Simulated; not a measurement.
zinc blende BeSe, (001) cell, on its own PBE lattice.

```
CELL_PARAMETERS angstrom
      3.66152     0.00000     0.00000
      0.00000     3.66152     0.00000
      0.00000     0.00000     5.17795
ATOMIC_POSITIONS crystal
  Be 0.00000 0.00000 0.00000
  Se 0.50000 0.00000 0.25000
  Be 0.50000 0.50000 0.50000
  Se 0.00000 0.50000 0.75000
```

Values marked by level come from PBE (plane waves to 420 eV, PAW); PBE with spin-orbit coupling (plane waves to 420 eV, PAW); HSE06 (plane waves to 420 eV, PAW). Geometries and values that name no level are of the first. Values not marked SOC have no spin–orbit coupling; PBE gaps are too small against experiment. Its k-point mesh 9×9×6, Fermi–Dirac width 0.01 eV. HSE06 ran on meshes of its own (6×6×4); its edges and gaps are taken over the mesh and over extra points off it, mostly where PBE has its edges.

All levels ran on one geometry.

| level | mesh | gap (eV) | valence edge over the mean potential (eV) | conduction edge (eV) |
|---|---|---|---|---|
| PBE | 9×9×6 | 2.67 | 1.81 | 4.48 |
| HSE06 | 6×6×4 | 3.51 | 1.23 | 4.74 |
| PBE+SOC | 9×9×6 | 2.53 | 1.95 | 4.48 |

### Question
How far does the split-off band lie under the valence top at Γ?

### Answer
0.44 eV (PBE+SOC).
